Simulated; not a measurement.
## What biaxial strain −1.12 %, plane normal [001], relaxed out of plane does to Ag

Take Ag in the fcc (Cu type) structure (space group Fm-3m, No. 225; a = 4.148 Å; relaxed with 0.1 eV smearing) as the base. Axes: x, y, z lie along the cube axes.

One thing is altered: biaxial strain −1.12 %, plane normal [001], relaxed out of plane (Cartesian); in-plane vectors clamped, the third vector and the atoms free.

Calculations: PBE, no SOC. Settings: 27×27×27 k-points, 0.1 eV Fermi–Dirac smearing.

The volume per atom falls by 0.11 Å³, from 17.85 Å³ to 17.74 Å³ and the space group becomes I4/mmm (No. 139) (base: Fm-3m (No. 225)). The energy rises by 1.1 meV/atom and the pressure (mean of the normal stresses, compression positive) goes from zero to 0.6 GPa. The band gap stays zero and the out-of-plane strain is +1.65 %. The ratio −ε⊥/ε∥ amounts to 1.48 and the mean in-plane stress (compression positive) comes out as +0.9 GPa.

No phonon test of stability was made.
